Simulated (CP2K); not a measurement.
**Several settings converged on Bi₂Se₃ (R3m, 5 atoms in the cell)**

```
Bi2Se3
1.0
    9.89055     0.00000     0.00000
    9.01540     4.06762     0.00000
    9.01540     1.93967     3.57537
Bi Se
2 3
Cartesian
 11.24496   2.41936   1.43993
 16.72489   3.59836   2.14164
  0.00000   0.00000   0.00000
  5.91933   1.27354   0.75798
 22.00203   4.73374   2.81739
```

Base method: PBE, GPW, DZVP-MOLOPT-SR-GTH basis, GTH-PBE potentials (GTH_POTENTIALS) run with CP2K.

Base settings: CUTOFF = 400 Ry; REL_CUTOFF = 50 Ry; SMEAR/METHOD = FERMI_DIRAC; ELECTRONIC_TEMPERATURE = 232.09 K; KPOINTS/SCHEME = MONKHORST-PACK 3 3 3; XC_FUNCTIONAL = PBE; Bi/BASIS_SET = DZVP-MOLOPT-SR-GTH; Bi/POTENTIAL = GTH-PBE-q5; Se/BASIS_SET = DZVP-MOLOPT-SR-GTH; Se/POTENTIAL = GTH-PBE-q6.

**The setting basis**

Level of the last step: DFT PBE, GPW, TZV2P-MOLOPT-SR-GTH basis, GTH-PBE potentials (GTH_POTENTIALS).

Moved along: Bi/BASIS_SET, Se/BASIS_SET. The TZVP step also takes its GTH-PBE potentials from another file (POTENTIAL_UZH), so its differences from the other steps need not come from the basis alone.

The second cell is the first with its lattice scaled by 0.98.

The mesh stays at the base's, so the ladder's end is converged at best in this setting alone.

The sets are ordered by size and need not be nested.

Only quantities that move along the ladder and can be compared are tabulated; the gap is left out on so coarse a mesh.

```csv
basis (functions),energy of the compressed cell less the first (meV/atom),pressure (GPa),largest difference of a force vector from the last step's (eV/Å)
SZV-MOLOPT-SR-GTH (20),111.60,7.78,0.728
DZVP-MOLOPT-SR-GTH (65),50.34,2.56,0.019
TZVP-MOLOPT-PBE-GTH-q5; TZVP-MOLOPT-PBE-GTH-q6 (85),49.41,2.48,0.036
TZV2P-MOLOPT-SR-GTH (110),49.78,2.54,0.000
```

Coarsest basis (functions) that holds the forces within 0.01 eV/Å: not settled: the last two steps still differ by 0.036 eV/Å, over half the tolerance, so the ladder does not show it.

Coarsest basis (functions) that holds the pressure within 0.5 GPa of the last step, with all finer ones: DZVP-MOLOPT-SR-GTH (65); the step before is off by 5.2 GPa.

Coarsest basis (functions) that holds the energy of the compressed cell less the first within 1 meV/atom of the last step, with all finer ones: DZVP-MOLOPT-SR-GTH (65); the step before is off by 62 meV/atom.

**The setting rel cutoff**

The second cell is the first with its lattice scaled by 0.98.

The mesh stays at the base's, so the ladder's end is converged at best in this setting alone.

Only quantities that move along the ladder and can be compared are tabulated; the gap is left out on so coarse a mesh.

```tsv
REL_CUTOFF	free energy less the last step's (meV/atom)	energy of the compressed cell less the first (meV/atom)	pressure (GPa)	largest difference of a force vector from the last step's (eV/Å)
10 Ry	-214.31	82.63	5.66	1.251
30 Ry	-0.26	50.44	2.57	0.000
50 Ry	0.00	50.34	2.56	0.000
80 Ry	0.00	50.34	2.56	0.000
```

Coarsest REL_CUTOFF that holds the forces within 0.02 eV/Å of the last step, with all finer ones: 30 Ry; the step before is off by 1.3 eV/Å.

Coarsest REL_CUTOFF that holds the pressure within 0.5 GPa of the last step, with all finer ones: 30 Ry; the step before is off by 3.1 GPa.

Coarsest REL_CUTOFF that holds the energy of the compressed cell less the first within 0.5 meV/atom of the last step, with all finer ones: 30 Ry; the step before is off by 32 meV/atom.

On the base run: the starting cell has typed, rounded lattice constants, without a prior relaxation at this level. Its lattice was rescaled by up to half a per cent. One atom was moved a little off its site on purpose. Values carry the incompleteness of an atom-centred basis.
